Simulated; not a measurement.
Base system: HgSe in the zinc blende structure (space group F-43m, No. 216).

```
HgSe
1.0
    0.00000     3.12999     3.12999
    3.12999     0.00000     3.12999
    3.12999     3.12999     0.00000
Se Hg
1 1
Cartesian
  4.69499   4.69499   4.69499
  0.00000   0.00000   0.00000
```

Cartesian axes are those of the cell as printed.

Level of theory: PBE, spin-orbit coupling left out.

Base values:

The volume per atom is 30.66 Å³.

It is then changed as follows: uniaxial stress, 1 GPa tension along x, with the cell and atoms free to relax against it.

Question: What does the calculation give for the energy relative to the base after the change?

Answer: The energy grows by 3.9 meV/atom.

Question: What happens to the volume per atom?

Answer: The volume per atom grows by 0.20 Å³ to 30.86 Å³.

Load acts through the strain it causes; cell and atoms are relaxed under it. Beyond what the load breaks, stability against distortions was not tested. The final runs are not spin-polarised.
